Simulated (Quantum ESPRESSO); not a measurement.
# Short convergence ladders for Cu (Fm-3m, 1 atom in the cell)

```yaml
crystal:
  lattice:
    - [-1.81042, 0.00000, 1.81042]
    - [0.00000, 1.81042, 1.81042]
    - [-1.81042, 1.81042, 0.00000]
  atoms:
    - { symbol: Cu, position: [0.00000, 0.00000, 0.00000] }
```

Base method: PBE, SSSP 1.1.2 precision (PBE) pseudopotentials (plane waves; Quantum ESPRESSO 7.5).

Base settings: ecutwfc = 75 Ry; occupations = smearing; smearing = gauss; degauss = 0.0073499 Ry; potentials = {Cu: Cu_ONCV_PBE-1.0.oncvpsp.upf}; K_POINTS = automatic 16 16 16 0 0 0; conv_thr = 1e-09 Ry; mixing_beta = 0.7.

The count of work is k-points × plane waves × bands × iterations; it is no time. Core times come from one kind of shared machine, to one figure; runs under 30 s give none.

**The k-point mesh at a smearing width of 0.3 eV**

In this ladder: degauss = 0.02205 Ry. The pressures hold a Pulay stress from the fixed 75 Ry cutoff, large enough to turn their sign: only their changes with the mesh carry meaning here.

Only quantities that move along the ladder and can be compared are tabulated.

| K_POINTS | free energy less the last step's (meV/atom) | pressure (GPa) | count of work / last | core time / last (rough) |
|---|---|---|---|---|
| automatic 6 6 6 0 0 0 | 54.58 | -0.50 | 0.012 | – |
| automatic 7 7 7 0 0 0 | -36.17 | -1.65 | 0.015 | – |
| automatic 8 8 8 0 0 0 | 24.86 | -0.89 | 0.022 | – |
| automatic 10 10 10 0 0 0 | 9.29 | -1.36 | 0.035 | – |
| automatic 12 12 12 0 0 0 | 2.43 | -1.50 | 0.054 | – |
| automatic 17 17 17 0 0 0 | 0.71 | -1.51 | 0.12 | 0.1 |
| automatic 25 25 25 0 0 0 | 0.19 | -1.49 | 0.34 | 0.2 |
| automatic 37 37 37 0 0 0 | 0.00 | -1.49 | 1.0 | 1 |

Coarsest K_POINTS that holds the free energy within 1 meV/atom of the last step, with all finer ones: automatic 17 17 17 0 0 0, at 0.12 of the last step's count of work and about 0.1 of the last step's time; the step before is off by 2.4 meV/atom.

Coarsest K_POINTS that holds the pressure within 0.2 GPa of the last step, with all finer ones: automatic 10 10 10 0 0 0, at 0.035 of the last step's count of work; the step before is off by 0.60 GPa.

**The width of cold smearing**

In this ladder: smearing = cold; K_POINTS = automatic 26 26 26 0 0 0.

Narrow widths need finer meshes than wide ones, so the last steps can hold mesh noise.

Only quantities that move along the ladder and can be compared are tabulated; pressure and forces are left out, as mesh noise rules them at narrow widths.

| degauss | free energy less the last step's (meV/atom) |
|---|---|
| 0.036749 Ry | 1.65 |
| 0.02205 Ry | 0.75 |
| 0.0147 Ry | 0.24 |
| 0.0073499 Ry | 0.00 |

Widest degauss that holds the free energy within 0.5 meV/atom of the last step, with all finer ones: 0.0147 Ry; the step before is off by 0.75 meV/atom.

On the base run: the starting cell has typed, rounded lattice constants, without a prior relaxation at this level. Its lattice was rescaled by up to half a per cent. Spin polarisation is off.

Left out of this page: 2 runs of the series outside the window shown, repeating another row's setting, or not comparable; 1 run of the series unsound by tests on forces, stress, charge or solver warnings.
